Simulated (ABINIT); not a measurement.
# ABINIT run on V3Cr (Fm-3m, 4 atoms in the cell): self-consistent single point

Method of the run: PBEsol, norm-conserving pseudopotentials (PseudoDojo nc-sr-04 PBEsol standard) (plane waves; ABINIT 10.0.3).

Input as run:

```
# V3Cr, PseudoDojo nc-sr-04 PBEsol standard
pp_dirpath "./"
pseudos "Cr.upf, V.upf"
acell 4.4410166662 4.4410166662 4.4410166662 Angstrom
rprim
        -0.0000000000    0.7071067812    0.7071067812
         0.7071067812   -0.0000000000    0.7071067812
         0.7071067812    0.7071067812   -0.0000000000
natom 4
ntypat 2
znucl 24 23
typat 1 2 2 2
xcart
         0.0000000000    0.0000000000    0.0000000000
         3.1402730000    3.1402730000    3.1402730000
         1.5701365000    1.5701365000    1.5701365000
         4.7104095000    4.7104095000    4.7104095000
      Angstrom
ecut 94 Ry
nsppol 2
spinat
      0 0 3
      0 0 2
      0 0 2
      0 0 2
occopt 7
tsmear 0.05 eV
nband 40
kptopt 1
ngkpt 5 5 5
nshiftk 1
shiftk 0 0 0
nstep 80
toldfe 1.0e-09
prtwf 0
prtden 0
```

Output, abridged:

```
 Symmetries : space group Fm -3 m (#225); Bravais cF (face-center cubic)

 -outvars: echo values of preprocessed input variables --------
            acell      8.3923052507E+00  8.3923052507E+00  8.3923052507E+00 Bohr
             ecut      4.70000000E+01 Hartree
              ixc     -116133
         kptrlatt        5    0    0      0    5    0      0    0    5
          kptrlen      4.19615263E+01
            natom           4
            nband          40
            ngfft          54      54      54
             nkpt          10
           nspden           2
           nsppol           2
            nstep          80
             nsym          48
           ntypat           2
           occopt           7
            rprim     -0.0000000000E+00  7.0710678120E-01  7.0710678120E-01
                       7.0710678120E-01 -0.0000000000E+00  7.0710678120E-01
                       7.0710678120E-01  7.0710678120E-01 -0.0000000000E+00
          spgroup         225
           spinat      0.0000000000E+00  0.0000000000E+00  3.0000000000E+00
                       0.0000000000E+00  0.0000000000E+00  2.0000000000E+00
                       0.0000000000E+00  0.0000000000E+00  2.0000000000E+00
                       0.0000000000E+00  0.0000000000E+00  2.0000000000E+00
           toldfe      1.00000000E-09 Hartree
           tsmear      1.83746627E-03 Hartree
            typat      1  2  2  2
             xred      0.0000000000E+00  0.0000000000E+00  0.0000000000E+00
                       5.0000000000E-01  5.0000000000E-01  5.0000000000E-01
                       2.5000000000E-01  2.5000000000E-01  2.5000000000E-01
                       7.5000000000E-01  7.5000000000E-01  7.5000000000E-01
            znucl       24.00000   23.00000

== DATASET  1 ==================================================================

 Real(R)+Recip(G) space primitive vectors, cartesian coordinates (Bohr,Bohr^-1):
 R(1)=  0.0000000  5.9342560  5.9342560  G(1)= -0.0842566  0.0842566  0.0842566
 R(2)=  5.9342560  0.0000000  5.9342560  G(2)=  0.0842566 -0.0842566  0.0842566
 R(3)=  5.9342560  5.9342560  0.0000000  G(3)=  0.0842566  0.0842566 -0.0842566
 Unit cell volume ucvol=  4.1795432E+02 bohr^3
 Angles (23,13,12)=  6.00000000E+01  6.00000000E+01  6.00000000E+01 degrees

 getcut: wavevector=  0.0000  0.0000  0.0000  ngfft=  54  54  54
         ecut(hartree)=     47.000   => boxcut(ratio)=   2.08568

12 -116133 2 -1 1638                          pspcod,pspxc,lmax,lloc,mmax
     nproj     2     2     2

12 -116133 2 -1 1536                          pspcod,pspxc,lmax,lloc,mmax
     nproj     2     2     2

   3.12414666E+03                                ecore*ucvol(ha*bohr**3)

_setup2: Arith. and geom. avg. npw (full set) are    6432.312    6432.296

--- !BeginCycle
solver: {iscf: 7, nstep: 80, nline: 4, wfoptalg: 0, }
tolerances: {toldfe: 1.00E-09, }
...

     iter   Etot(hartree)     deltaE(h) residm    vres2    magn
 ETOT  1  -307.74032094325    -3.08E+02 2.11E-01 3.67E+04 3.165
 ETOT  2  -290.88290834509     1.69E+01 1.64E-01 3.71E+05 1.086
 ETOT  3  -308.82409340261    -1.79E+01 9.10E-02 2.11E+04 2.082
 ETOT  4  -309.68674581343    -8.63E-01 2.77E-02 4.98E+03 1.819
 ETOT  5  -309.92719422025    -2.40E-01 1.09E-02 1.71E+03 1.727
 ETOT  6  -309.89277189802     3.44E-02 4.67E-03 2.43E+03 1.591
   [... 31 lines left out ...]
 ETOT 38  -310.02412567826     8.88E-07 4.43E-05 2.95E-05 0.000
 ETOT 39  -310.02412568921    -1.09E-08 2.36E-05 5.94E-05 0.000
 ETOT 40  -310.02412565954     2.97E-08 3.78E-05 4.34E-06 0.000
 ETOT 41  -310.02412566032    -7.81E-10 2.55E-05 8.09E-08 0.000
 ETOT 42  -310.02412566030     2.04E-11 3.15E-05 1.95E-08 0.000

 At SCF step   42, etot is converged :
  for the second time, diff in etot=  2.041E-11 < toldfe=  1.000E-09

 Cartesian components of stress tensor (hartree/bohr^3)
  sigma(1 1)=  1.04008887E-03  sigma(3 2)=  0.00000000E+00
  sigma(2 2)=  1.04008887E-03  sigma(3 1)=  0.00000000E+00
  sigma(3 3)=  1.04008887E-03  sigma(2 1)=  0.00000000E+00

 Integrated electronic and magnetization densities in atomic spheres:
 Radius=ratsph(iatom), smearing ratsm=  0.0000. Diff(up-dn)=approximate z local magnetic moment.
 Atom    Radius    up_density   dn_density  Total(up+dn)  Diff(up-dn)
    1   2.00000     5.839950     5.839883     11.679833     0.000067
    2   2.00000     5.288124     5.288079     10.576203     0.000045
    3   2.00000     5.283087     5.283122     10.566209    -0.000034
    4   2.00000     5.283087     5.283122     10.566209    -0.000034
  Sum:             21.694249    21.694205     43.388454     0.000043
 Total magnetization (from the atomic spheres):             0.000043
 Total magnetization (exact up - dn):                       0.000042

 ----iterations are completed or convergence reached----

 reduced coordinates (array xred) for    4 atoms
       0.000000000000      0.000000000000      0.000000000000
       0.500000000000      0.500000000000      0.500000000000
       0.250000000000      0.250000000000      0.250000000000
       0.750000000000      0.750000000000      0.750000000000
 cartesian forces (eV/Angstrom) at end:
    1      0.00000000000000    -0.00000000000000     0.00000000000000
    2      0.00000000000000    -0.00000000000000     0.00000000000000
    3      0.00000000000000    -0.00000000000000    -0.00000000000000
    4     -0.00000000000000     0.00000000000000     0.00000000000000
 frms,max,avg= 8.5014894E-29 1.6975348E-28   0.000E+00  0.000E+00  0.000E+00 e/A
 length scales=  8.392305250699  8.392305250699  8.392305250699 bohr
              =  4.441016666200  4.441016666200  4.441016666200 angstroms
 Fermi (or HOMO) energy (hartree) =   0.36660   Average Vxc (hartree)=  -0.45535
 Magnetization (Bohr magneton)=  4.21629545E-05
 Total spin up =  2.65000211E+01   Total spin down =  2.64999789E+01
 Eigenvalues (hartree) for nkpt=  10  k points, SPIN UP:
 kpt#   1, nband= 40, wtk=  0.00800, kpt=  0.0000  0.0000  0.0000 (reduced coord)
  -2.24592   -1.97527   -1.97299   -1.96928   -1.19653   -1.19653   -1.19653   -1.01854
  -1.01854   -1.01854   -1.01675   -1.01675   -1.01675   -1.00794   -1.00794   -1.00794
   0.13453    0.27621    0.27621    0.32578    0.32578    0.32578    0.32788    0.32788
   0.32788    0.37444    0.37444    0.37444    0.42415    0.42415    0.44632    0.44632
   0.45143    0.45143    0.47125    0.47125    0.47125    0.68699    0.68707    0.68952
      occupation numbers for kpt#   1
   1.00000    1.00000    1.00000    1.00000    1.00000    1.00000    1.00000    1.00000
   1.00000    1.00000    1.00000    1.00000    1.00000    1.00000    1.00000    1.00000
   1.00000    1.00000    1.00000    1.00000    1.00000    1.00000    1.00000    1.00000
   1.00000    0.00000    0.00000    0.00000    0.00000    0.00000    0.00000    0.00000
   0.00000    0.00000    0.00000    0.00000    0.00000    0.00000    0.00000    0.00000
 prteigrs : prtvol=0 or 1, do not print more k-points.

 Eigenvalues (hartree) for nkpt=  10  k points, SPIN DOWN:
 kpt#   1, nband= 40, wtk=  0.00800, kpt=  0.0000  0.0000  0.0000 (reduced coord)
  -2.24592   -1.97527   -1.97299   -1.96928   -1.19652   -1.19652   -1.19652   -1.01854
  -1.01854   -1.01854   -1.01675   -1.01675   -1.01675   -1.00794   -1.00794   -1.00794
   0.13453    0.27621    0.27621    0.32578    0.32578    0.32578    0.32788    0.32788
   0.32788    0.37444    0.37444    0.37444    0.42415    0.42415    0.44632    0.44632
   0.45143    0.45143    0.47125    0.47125    0.47125    0.68697    0.68700    0.68731
      occupation numbers for kpt#   1
   1.00000    1.00000    1.00000    1.00000    1.00000    1.00000    1.00000    1.00000
   1.00000    1.00000    1.00000    1.00000    1.00000    1.00000    1.00000    1.00000
   1.00000    1.00000    1.00000    1.00000    1.00000    1.00000    1.00000    1.00000
   1.00000    0.00000    0.00000    0.00000    0.00000    0.00000    0.00000    0.00000
   0.00000    0.00000    0.00000    0.00000    0.00000    0.00000    0.00000    0.00000
 prteigrs : prtvol=0 or 1, do not print more k-points.

--- !EnergyTerms
comment             : Components of total free energy in Hartree
kinetic             :  1.28666238724118E+02
hartree             :  6.75381928035552E+01
xc                  : -4.67489807567138E+01
Ewald energy        : -2.15446918112948E+02
psp_core            :  7.47485194184848E+00
local_psp           : -2.46584788884593E+02
non_local_psp       : -4.92253783340203E+00
internal            : -3.10023942118136E+02
'-kT*entropy'       : -1.83542162011307E-04
total_energy        : -3.10024125660298E+02
total_energy_eV     : -8.43618548920325E+03
band_energy         : -3.51949138473556E+01
...

-Cartesian components of stress tensor (GPa)         [Pressure= -3.0600E+01 GPa]
- sigma(1 1)=  3.06004659E+01  sigma(3 2)=  0.00000000E+00
- sigma(2 2)=  3.06004659E+01  sigma(3 1)=  0.00000000E+00
- sigma(3 3)=  3.06004659E+01  sigma(2 1)=  0.00000000E+00

 Calculation completed.
```

The run converged in 42 iterations.

The starting cell was generated: these elements placed on a structure prototype, without a prior relaxation; it need not be a known phase or ordering of this composition. The starting moments vanished: the run ended non-magnetic, which need not be the lowest state. With a pressure of about -31 GPa the cell is away from its equilibrium volume at this level.

Cost on one core of a shared machine: roughly 10 min.
